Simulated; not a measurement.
## Variants of one calculation on K2S (Fm-3m, 3 atoms in the cell)

```yaml
crystal:
  lattice:
    - [0.00000, 3.66839, 3.66839]
    - [3.66839, 0.00000, 3.66839]
    - [3.66839, 3.66839, 0.00000]
  atoms:
    - { symbol: K, position: [0.75000, 0.75000, 0.75000] }
    - { symbol: K, position: [0.25000, 0.25000, 0.25000] }
    - { symbol: S, position: [0.00000, 0.00000, 0.00000] }
```

Base run A: HSE06, PAW files made with PBE, self-consistent single point.

Its settings: basis.ecutwfc = 30.9 Ry; kpoints.mp_grid.grid = 6 6 6; hamiltonian.xc = hse06; hamiltonian.pseudopotentials = {kind: paw} (the program's default PAW files); scf.occupations.method = gaussian; scf.occupations.width = 0.0007 Ry.

The starting cell comes from a database of computed structures (which also holds hypothetical and non-ambient phases and stackings), without a prior relaxation at this level. Its lattice was rescaled by a random factor within 2.5 % of one. The program's pressure includes its estimate of the finite-basis (Pulay) stress.

ΔF is the free energy per atom less that of run A. A dash stands where there is no value to compare (another energy zero or no entropy term, no result, no spin, no clean gap, or a mesh too coarse for one). Total energies depend on the potentials, the functional and any Hubbard or dispersion term, so they are compared only between runs that share all of them.

```csv
run,change,ΔF (meV/atom),pressure (GPa),gap on the mesh (eV),k-points
A,base,0.00,0.74,3.389,16
B,hamiltonian.xc: hse06 → pbe [PBE],–,1.05,2.452,16
C,hamiltonian.xc: hse06 → pbe0 [PBE0],–,0.71,4.087,16
D,kpoints.mp_grid.grid: 6 6 6 → 5 5 5,0.01,0.74,3.400,10
```

Run D against A: The free energy stays essentially unchanged (within 1 meV/atom), the pressure stays at 0.74 GPa and the gap on the mesh goes from 3.389 to 3.400 eV.

Run B against A: The pressure goes from 0.74 to 1.05 GPa and the gap on the mesh goes from 3.389 to 2.452 eV.

Run C against A: The pressure hardly changes (0.74 to 0.71 GPa) and the gap on the mesh goes from 3.389 to 4.087 eV.

Left out of this page: 2 runs of the series stopped by limits of time or memory.

Keys are those of the program.
